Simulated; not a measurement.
Consider interstitial Cu in rhombohedral GeTe, charge state +1. The step: Cu moves alone to another site; the atom moves 1.26 Å along (-0.02, -0.05, 0.11) of the unit cell; the moving atom starts with neighbours Ge at 2.55, Ge at 2.67, Ge at 2.73; Te at 2.61, 2 Te at 2.69, Te at 2.86 Å and ends with Ge at 2.40, Ge at 2.89, Ge at 2.95, Ge at 2.96; 3 Te at 2.58 Å. A PBE band (plane-wave PAW, one k-point at (0.125, 0.250, 0.250), 54 host sites, 56 SCF runs with any check of the saddle's order, static, no finite-size correction) gives a forward barrier of 0.061 eV. The program found a first-order saddle point. The charge state is imposed; whether it is stable for some Fermi level was not computed. Sites that were not tried may lie lower. The start lies 0.081 eV above the lowest site run (PBE).

Single points at the band's start and saddle point can refine it. Rough cost of one point, in units of the band's mean SCF on the same machine:

```csv
Level,Cost of one point
"PBE, a 2×2×2 k-point mesh shifted by half a step along c",about 5
"r2SCAN at 500 eV, one k-point at (0.125, 0.250, 0.250)",about 2
```

Question: Which of these move the barrier by more than 0.1 eV, and how far does each move it?

Answer: Not one does. PBE, a 2×2×2 k-point mesh shifted by half a step along c: -0.01 eV; r2SCAN at 500 eV, one k-point at (0.125, 0.250, 0.250): +0.03 eV. Each functional is compared with PBE at the same k-points.

The program is a quantum-chemistry and plane-wave code.
